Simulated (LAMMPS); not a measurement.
Uniaxial tests with the axis varied; first case: a wire of Si (diamond structure), 30 Å across along [-1-12] of the conventional cell, 3248 atoms, pulled at 1e+09 /s and 300 K to an engineering strain of 0.35.

All values are model results, not measurements: classical MD, pair style tersoff, file Si.tersoff (LAMMPS).

```json
[
 {"axis": "-1-12", "largest stress": "4.7 GPa", "Young's modulus": "20 GPa", "strain there": "0.27"},
 {"axis": "110", "largest stress": "5.6 GPa", "Young's modulus": "29 GPa", "strain there": "0.31"},
 {"axis": "111", "largest stress": "4.7 GPa", "Young's modulus": "25 GPa", "strain there": "0.22"}
]
```

Caution: the potential's cutoff function between first and second neighbours stiffens stretched bonds, which raises strength and failure strain. At small strain, this parameter set is far too soft in shear, so the Young's moduli lie far below those of real silicon. They are also rough because of thermal noise: despite its higher modulus here, the 111 wire carries less stress than the -1-12 wire at strains of 0.04 to 0.06.
